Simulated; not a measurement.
Take CsPbBr3 in the cubic perovskite structure (space group Pm-3m, No. 221; a = 6.003 Å) as the base. Axes: x, y, z lie along the cube axes.

The values are results of PBE, spin-orbit coupling left out, earlier PAW set, not measurements.

It is then changed as follows: the cell is compressed by 1.07 % along y with no lateral relaxation, atoms relaxed at fixed cell.

Question: Predict the stress tensor and what it implies for the stiffness.

Answer: Stress of the strained cell less that of the base (GPa, compression positive):
```
   0.07    0.00    0.00
   0.00    0.49    0.00
   0.00    0.00    0.07
```

Then −Δσ_ii/ε with ε = -0.0107 gives relaxed-ion elastic constants: C22 ≈ 45 GPa.

No phonon test of stability was made. Many cubic perovskites are stable only at high temperature; tilts and polar distortions were not tested. This is not the structure that CsPbBr3 has at room temperature and ambient pressure.
